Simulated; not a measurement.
Input and output of a self-consistent single point for a (001) slab of Ru (cut from a parent of space group no. 194; 4 atoms in the cell) (unnamed code).

Method: PBE (plane waves, PAW; the unnamed code).

```
CELL_PARAMETERS angstrom
      2.70187     0.00000     0.00000
     -1.35093     2.33989     0.00000
      0.00000     0.00000    20.40070
ATOMIC_POSITIONS crystal
  Ru 0.66667 0.33333 0.34313
  Ru 0.33333 0.66667 0.44771
  Ru 0.66667 0.33333 0.55229
  Ru 0.33333 0.66667 0.65687
```

Reference input (self-consistent single point, DFT, PBE, plane waves, default PAW files): basis.ecutwfc = 420 eV; kpoints.mp_grid.grid = 13 13 1; hamiltonian.xc = pbe; hamiltonian.pseudopotentials = {kind: paw} (the program's default PAW files); scf.occupations.method = fermi_dirac; scf.occupations.width = 0.1 eV. This run's input differs from it in these lines:

Unnamed-code input:
```diff
@@ -14,3 +14,3 @@
 kpoints:
-  mp_grid: { grid: [13, 13, 1] }
+  mp_grid: { grid: [10, 10, 1] }
 hamiltonian:
```

Output (repeated stretches shortened):

```
SCF iter   1: F=—  HF=-23512.713240 eV  |F-HF|=—  |Δ(HF+E_count)|=         —  Δρ=7.06e-3  dr2=1.99e-1  ethr=1.77e-3  ⟨swp⟩=7.7  Hψ=2381  notcnv=0
all-band conjugate gradients solve this SCF's bands
preconditioner: auto → LDOS
SCF iter   2: F=—  HF=-23512.712571 eV  |F-HF|=—  |Δ(HF+E_count)|=   6.70e-4  Δρ=1.67e-3  dr2=5.66e-3  ethr=3.11e-4  ⟨swp⟩=1.3  Hψ=709  notcnv=0
SCF iter   3: F=—  HF=-23512.711734 eV  |F-HF|=—  |Δ(HF+E_count)|=   8.37e-4  Δρ=6.80e-4  dr2=1.10e-3  ethr=8.85e-6  ⟨swp⟩=3.1  Hψ=1217  notcnv=0
SCF iter   4: F=—  HF=-23512.711594 eV  |F-HF|=—  |Δ(HF+E_count)|=   1.40e-4  Δρ=2.58e-4  dr2=2.48e-4  ethr=1.72e-6  ⟨swp⟩=2.1  Hψ=821  notcnv=0
SCF iter   5: F=—  HF=-23512.711552 eV  |F-HF|=—  |Δ(HF+E_count)|=   4.17e-5  Δρ=4.99e-5  dr2=1.09e-5  ethr=3.87e-7  ⟨swp⟩=2.9  Hψ=992  notcnv=0
SCF iter   6: F=—  HF=-23512.711498 eV  |F-HF|=—  |Δ(HF+E_count)|=   5.39e-5  Δρ=1.91e-5  dr2=1.01e-6  ethr=1.70e-8  ⟨swp⟩=2.2  Hψ=824  notcnv=0
SCF iter   7: F=-23512.711499 eV  HF=-23512.711499 eV  |F-HF|=4.84e-8  |Δ(HF+E_count)|=   2.08e-7  Δρ=5.12e-6  dr2=3.15e-8  ethr=1.56e-10  ⟨swp⟩=8.7  Hψ=2734  notcnv=0
SCF 1 converged in 7 iterations: F = -23512.711499 eV  dr2 = 3.15e-8
Free energy (F): -23512.711499 eV
Internal energy: -23512.547057 eV  (E = F + TS)
E sigma→0 (E₀):  -23512.629278 eV
Entropy (-TS):   -0.164442 eV (-41.110 meV/atom)
Fermi energy:    7.041337 eV
--- Forces (eV/Å), atoms counted from 1 ---
  atom   1  Ru     0.00000000    -0.00000000     0.47864374
  atom   2  Ru     0.00000000    -0.00000000    -0.60764748
  atom   3  Ru     0.00000000     0.00000000     0.60764748
  atom   4  Ru    -0.00000000     0.00000000    -0.47864374
--- Stress (GPa, compression-positive) ---
       -2.050730       0.000000       0.000000
        0.000000      -2.050730      -0.000000
        0.000000      -0.000000      -2.195538
  P = ⅓ Tr σ = -2.0990 GPa (-20.990 kbar)
  The stress holds the Pulay correction. Without it, at fixed plane waves, as pw.x and ABINIT print it: P = -2.1285 GPa
```

The run converged in 7 iterations. Against the reference run the free energy goes up by 1.7 meV/atom and the largest force goes from 0.584 to 0.608 eV/Å.

The starting cell has typed, rounded lattice constants, without a prior relaxation at this level. The slab is cut from that crystal, and its faces are unrelaxed. Its lattice was rescaled by up to half a per cent. Spin polarisation is off.
